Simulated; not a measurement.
Levels about the gap of amorphous alumina (Al₂₄O₃₆) (60 atoms in a cell of 602 Å³, 3.37 g/cm³; zone centre alone, so wide bands show as single levels with stretches between that a denser mesh fills), at the geometry that PBE relaxed, where it gives 1.8 GPa on a denser mesh. The participation number counts the atoms over which a state spreads; weights are charges in smoothed Voronoi cells. The levels come from a single point, so bond lengths are those of that geometry. Method of the levels: PBE, scalar-relativistic without spin-orbit coupling. Sampling: the zone centre alone; Fermi-Dirac width 0.02 eV; no spin polarisation. At PBE the levels at the filled edge of the gap are localised (band-tail or defect states), and the nearest spread-out levels lie 4.2 eV apart at the zone centre.

It comes from a melt-quench run on a machine-learned potential (CHGNet), relaxed afterwards by DFT. O atoms were pushed apart under 1.9 Å during the dynamics, to hinder bonds among them. It is the lowest in DFT energy of 2 quenches. It is a model cell: composition and starting density were chosen by hand, and all elements were melted together. No dispersion term was used. Its density started from a set value of 3.37 and ended at 3.37 g/cm³. The simulated quench (nominally 550 K/ps over its main leg) is rapid and tends to freeze in more defects than a deposited or slowly cooled glass has. A cell of this size samples the disorder only roughly. The volume was held where the preparation left it, at a PBE pressure of 1.8 GPa. Stress components on the final sampling reach 2.4 GPa.

| E - E(highest filled), eV | filling | participation number | largest on | weight O | weight Al |
|---|---|---|---|---|---|
| -0.60 | filled | 22.0 | O, 3 neighbours | 0.94 | 0.06 |
| -0.57 | filled | 14.3 | O, 3 neighbours | 0.94 | 0.06 |
| -0.48 | filled | 17.6 | O, 3 neighbours | 0.94 | 0.06 |
| -0.44 | filled | 9.3 | O, 3 neighbours | 0.95 | 0.05 |
| -0.30 | filled | 4.7 | O, 2 neighbours | 0.95 | 0.05 |
| -0.21 | filled | 5.5 | O, 3 neighbours | 0.96 | 0.04 |
| 0.00 | filled | 5.8 | O, 3 neighbours | 0.95 | 0.05 |
| 3.72 | empty | 54.3 | Al, 4 neighbours | 0.57 | 0.43 |
| 5.84 | empty | 6.7 | Al, 4 neighbours | 0.51 | 0.49 |
| 6.32 | empty | 29.6 | Al, 5 neighbours | 0.58 | 0.42 |

Most localised among these is the filled level at -0.30 eV, on a O atom, which has 2 neighbours (Al 1.76 Å, Al 1.84 Å).
